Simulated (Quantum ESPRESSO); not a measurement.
Troubleshooting Quantum ESPRESSO: a failed run on GeTe (R3m, 2 atoms in the cell). The aim is a zone-centre phonon calculation with DFT, PBE, plane waves, PSlibrary PAW (PBE) pseudopotentials.

The self-consistent step had converged with these keywords: prefix = run; ecutwfc = 40 Ry; ecutrho = 240 Ry; occupations = fixed; potentials = {Ge: Ge.pbe-n-kjpaw_psl.1.0.0.UPF, Te: Te.pbe-n-kjpaw_psl.1.0.0.UPF}; K_POINTS = automatic 9 9 9 1 1 1; nbnd = 7; conv_thr = 1e-09 Ry; mixing_beta = 0.7. The next shown step is ph.x.

Input as run:

```fortran
phonons at the zone centre
&inputph
    prefix = 'run'
    outdir = './work'
    tr2_ph = 1.0d-14
    fildyn = 'dyn.G'
    epsil = .true.
    niter_ph = 3
/
0.0 0.0 0.0
```

Output (repeated stretches shortened):

```
     Electric Fields Calculation

      iter #   1   av.it.:   7.6
      thresh= 1.000E-02 alpha_mix =  0.700 |ddv_scf|^2 =  1.258E-06

      iter #   2   av.it.:  12.9
      thresh= 1.122E-04 alpha_mix =  0.700 |ddv_scf|^2 =  8.793E-07

      iter #   3   av.it.:  11.9
      thresh= 9.377E-05 alpha_mix =  0.700 |ddv_scf|^2 =  5.511E-09

     End of electric fields calculation
   JOB DONE.
STOP 1
```

Problem. Diagnose the run.

Solution. The fault is an iteration limit that is too low. The loop is cut before its threshold is met, so whatever is printed at the end is not self-consistent. To fix it, raise the limit, or leave it to the default. The run ended unconverged in one of its stages.

On the sound input: the starting cell comes from a database of computed structures (which also holds hypothetical and non-ambient phases and stackings), without a prior relaxation at this level. Its lattice was rescaled by a random factor within 2.5 % of one.
